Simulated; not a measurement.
Thermal properties of Pd in the fcc (Cu type) structure at 300 K from quasi-harmonic lattice dynamics (plane waves, PAW), for several functionals and conditions. The first row is the reference, at zero pressure.

| run | q mesh / k mesh | V (Å³/atom) | α_L (10⁻⁶/K) | bulk modulus B_T (GPa) | γ | C_P (J/mol/K) |
|---|---|---|---|---|---|---|
| PBEsol | 4×4×4 / 16×16×16 | 14.71 | 11.5 | 192 | 2.31 | 26.1 |
| LDA | 4×4×4 / 16×16×16 | 14.29 | 10.6 | 214 | 2.32 | 25.9 |
| PBE | 4×4×4 / 16×16×16 | 15.52 | 13.9 | 156 | 2.36 | 26.5 |
| r2SCAN | 4×4×4 / 16×16×16 | 15.10 | (withheld) | (withheld) | 2.44 | 26.3 |
| PBEsol, pressure 15 GPa | 4×4×4 / 16×16×16 | 13.78 | 7.8 | 271 | 2.11 | 25.4 |

**Question.** Complete the blanks.

**Answer.** 
- r2SCAN, α_L (10⁻⁶/K): 13.3
- r2SCAN, bulk modulus B_T (GPa): 172

No phase change or melting is allowed for: the numbers belong to this structure as given.

The PAW data sets were generated under PBE and serve the other functionals too.

The program is an electronic-structure code.
